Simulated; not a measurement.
**Worked example: self-consistent single point of PtS (P4_2/mmc, 4 atoms in the cell) in the unnamed code**

Method of the run: LDA (PW92), default PAW files made with PBE (plane waves; the unnamed code).

The input file:

Unnamed-code input:
```yaml
crystal:
  lattice:
    - [3.48397700, 0.00000000, 0.00000000]
    - [0.00000000, 3.48397700, 0.00000000]
    - [0.00000000, 0.00000000, 6.09794100]
  atoms:
    - { symbol: Pt, position: [0.50000000, 0.00000000, 0.50000000] }
    - { symbol: Pt, position: [0.00000000, 0.50000000, 0.00000000] }
    - { symbol: S, position: [0.00000000, 0.00000000, 0.75000000] }
    - { symbol: S, position: [0.00000000, 0.00000000, 0.25000000] }
basis:
  ecutwfc: 420.0
kpoints:
  mp_grid: { grid: [7, 7, 4] }
hamiltonian:
  xc: lda
  pseudopotentials: { kind: paw }
scf:
  occupations: { method: fermi_dirac, width: 0.01 }
output:
  forces: true
  eigenvalues: true
  stress: true
```

The program printed (abridged):

```
WARN dft: RAYON_NUM_THREADS=1 ignored (pool sized by the plan → 1); use --threads N
Pseudopotentials: kind: paw
Pseudopotential: Pt, paw, valence charge 18
Pseudopotential: S, paw, valence charge 6
Crystal: 4 atoms, lattice volume = 74.017 Å³
Basis set: ecut = 420 eV, 1433 PW (Γ)
Bands: 29, of which v1, the nominal top of the filled ones, is band 24 counted from 1 (23 counted from 0)
Symmetry: 16 space group operations
Space group: P42/mmc (ITA 131), of the structure as read, at distance tolerance 4.2e-5 Å
k-points: 30 of 196
PAW frozen core: Pt, regenerated for the run's functional, and the local potential with it
PAW frozen core: S, regenerated for the run's functional, and the local potential with it
Initial density: superposition of atomic densities (neutral atoms: chi_scale 0, normalization atom), corrected by the library's trained network
Initial wavefunctions: pseudopotential atomic-orbital guess
Eigensolver: davidson
Functional: x = slater, c = lda
SCF iter   1: F=—  HF=-26230.890087 eV  |F-HF|=—  |Δ(HF+E_count)|=         —  Δρ=7.18e-3  dr2=2.90e-2  ethr=1.77e-3  ⟨swp⟩=6.2  Hψ=3829  notcnv=0
all-band conjugate gradients solve this SCF's bands
preconditioner: auto → none
SCF iter   2: F=—  HF=-26230.882733 eV  |F-HF|=—  |Δ(HF+E_count)|=   7.35e-3  Δρ=3.30e-3  dr2=4.43e-3  ethr=6.04e-5  ⟨swp⟩=2.0  Hψ=1635  notcnv=0  defer=30
SCF iter   3: F=—  HF=-26230.882134 eV  |F-HF|=—  |Δ(HF+E_count)|=   5.99e-4  Δρ=1.75e-3  dr2=2.24e-3  ethr=9.23e-6  ⟨swp⟩=2.0  Hψ=1399  notcnv=0  defer=30
SCF iter   4: F=—  HF=-26230.881612 eV  |F-HF|=—  |Δ(HF+E_count)|=   5.22e-4  Δρ=5.49e-4  dr2=1.63e-4  ethr=4.67e-6  ⟨swp⟩=2.0  Hψ=1379  notcnv=0  defer=30
SCF iter   5: F=—  HF=-26230.881575 eV  |F-HF|=—  |Δ(HF+E_count)|=   3.67e-5  Δρ=1.00e-4  dr2=3.15e-6  ethr=3.40e-7  ⟨swp⟩=2.5  Hψ=1362  notcnv=0  defer=30
SCF iter   6: F=—  HF=-26230.881574 eV  |F-HF|=—  |Δ(HF+E_count)|=   1.11e-6  Δρ=1.21e-5  dr2=3.39e-8  ethr=2.08e-10  ⟨swp⟩=7.1  Hψ=4260  notcnv=0
SCF iter   7: F=-26230.881574 eV  HF=-26230.881574 eV  |F-HF|=9.46e-11  |Δ(HF+E_count)|=   7.87e-9  Δρ=1.08e-6  dr2=2.50e-10  ethr=7.06e-11  ⟨swp⟩=2.0  Hψ=2689  notcnv=0
SCF 1 converged in 7 iterations: F = -26230.881574 eV  dr2 = 2.50e-10
SCF converged after 7 iterations
Free energy (F): -26230.881574 eV
Harris-Foulkes:  -26230.881574 eV  (|F-HF|=9.46e-11)
Internal energy: -26230.881574 eV  (E = F + TS)
E sigma→0 (E₀):  -26230.881574 eV
Fermi energy:    12.271383 eV
--- Per-component energies (eV) ---
  E_band       = -596.571037
  E_kinetic    = 1496.020493
  E_local      = -4859.361559  (includes V_loc(G=0)·N_el)
  E_nonlocal   = 471.616929
  E_hartree    = 1840.000483
  E_xc         = -714.100063
  E_vxc        = -782.106596  (∫ρ·V_xc dr)
  E_paw        = -19493.815687  (= ΣΔE_a)
  E_vpaw       = -602.741378  (= ΣTr[D̂ρ^β])
  E_aug_tail   = 0.000335  (compensation charges beyond the density's cutoff)
  E_ewald      = -4972.476640
  E_core_change = 1.234134  (= ΣΔE_core)
  E_smearing   = -0.000000  (= −TS)
  E_closure    = -0.000000  (closes the sum)
  Σ components = -26230.881574   (vs F -26230.881574, Δ=0.00e0)
--- Forces (eV/Å), atoms counted from 1 ---
  atom   1  Pt     0.00000000    -0.00000000    -0.00000000
   [... zero for the other atoms too ...]
  max |Σ_I F_I| component: 1.71e-28 eV/Å
--- Stress (GPa, compression-positive) ---
       -4.214845      -0.000000      -0.000000
       -0.000000      -4.214845      -0.000000
       -0.000000      -0.000000      -5.771354
  P = ⅓ Tr σ = -4.7337 GPa (-47.337 kbar)
  The stress holds the Pulay correction. Without it, at fixed plane waves, as pw.x and ABINIT print it: P = -4.7705 GPa
--- Band table (eV; the first three rows and the last of 30) ---
  k-point 0: bands = ["-86.1996", "-86.1995", "-40.6562", "-40.6562", "-40.5640", "-40.5539", "-39.7927", "-39.7927", "-3.3017", "-1.0856", "3.2130", "5.7873", "5.7873", "7.7745", "8.7102", "9.1352", "9.4000", "9.4000", "9.9103", "9.9103", "9.9516", [...]
  k-point 1: bands = ["-86.1996", "-86.1995", "-40.6562", "-40.6562", "-40.5625", "-40.5554", "-39.7927", "-39.7927", "-3.0803", "-1.5945", "4.0350", "5.8181", "5.8181", "7.2814", "8.7783", "8.7783", "8.8401", "8.9952", "9.9769", "9.9951", [...]
  k-point 2: bands = ["-86.1995", "-86.1995", "-40.6562", "-40.6562", "-40.5590", "-40.5590", "-39.7927", "-39.7927", "-2.4538", "-2.4538", "5.7348", "5.7348", "5.8510", "5.8510", "8.4753", "8.4753", "9.0168", "9.0168", "9.8315", "9.8315", [...]
  k-point 29: bands = ["-86.1990", "-86.1990", "-40.6760", "-40.6760", "-40.5555", "-40.5555", "-39.8046", "-39.8046", "-1.5020", "-1.5020", "5.6075", "5.6075", "6.1088", "6.1088", "6.7529", "6.7529", "9.2507", "9.2507", "9.7451", "9.7451", [...]
```

The run converged in 7 iterations.

The starting cell comes from a database of computed structures (which also holds hypothetical and non-ambient phases and stackings), without a prior relaxation at this level. Its lattice was rescaled by up to half a per cent. Spin-orbit coupling is off. With a pressure of about -5 GPa the cell is away from its equilibrium volume at this level. The unnamed code's pressure includes its estimate of the finite-basis (Pulay) stress.
